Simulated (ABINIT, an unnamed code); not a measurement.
An ABINIT input for a self-consistent single point of Br (Cmce, 4 atoms in the cell) (DFT, PBE, spin-orbit coupling, plane waves, norm-conserving pseudopotentials (PseudoDojo nc-fr-04 PBE standard)):

```
# Br, PseudoDojo nc-fr-04 PBE standard
pp_dirpath "./"
pseudos "Br.upf"
acell 3*1.0 Angstrom
rprim
         2.2402240000   -3.3353340000    0.0000000000
         2.2402240000    3.3353340000    0.0000000000
         0.0000000000    0.0000000000    8.7208720000
natom 4
ntypat 1
znucl 35
typat 1 1 1 1
xcart
         3.8576657280    0.0000000000    7.7528552080
         2.8630062720    0.0000000000    3.3924192080
         1.6174417280    0.0000000000    5.3284527920
         0.6227822720   -0.0000000000    0.9680167920
      Angstrom
ecut 23 Ha
ixc 11
nspinor 2
nspden 1
occopt 3
tsmear 0.01 eV
nband 44
kptopt 1
ngkpt 5 5 2
nshiftk 1
shiftk 0 0 0
nstep 50
tolvrs 1.0e-10
prtwf 0
prtden 0
```

### Question
Translate this input to the unnamed code.

### Answer
This is the input that was run; spellings and numerical settings could be chosen otherwise.

Unnamed-code input:
```yaml
crystal:
  lattice:
    - [2.240224, -3.335334, 0.000000]
    - [2.240224, 3.335334, 0.000000]
    - [0.000000, 0.000000, 8.720872]
  atoms:
    - { symbol: Br, position: [0.861000, 0.861000, 0.889000] }
    - { symbol: Br, position: [0.639000, 0.639000, 0.389000] }
    - { symbol: Br, position: [0.361000, 0.361000, 0.611000] }
    - { symbol: Br, position: [0.139000, 0.139000, 0.111000] }
kpoints:
  mp_grid: { grid: [5, 5, 2] }
hamiltonian:
  xc: pbe
  pseudopotentials: { paw: { folder: ./paw }, kind: paw_fr }
magnetization:
  noncollinear: true
  spin_orbit: true
scf:
  occupations: { method: fermi_dirac, width: 0.0007 Ry }
output:
  forces: true
  eigenvalues: true
  stress: true
```

Basis settings and potentials, where a program has them, do not carry over. This input uses DFT, PBE with spin-orbit coupling, plane waves, PAW files. The width in Ry is rounded to four decimals.

The starting cell has typed, rounded lattice constants, without a prior relaxation at this level. Its lattice was rescaled by a random factor within 2.5 % of one.
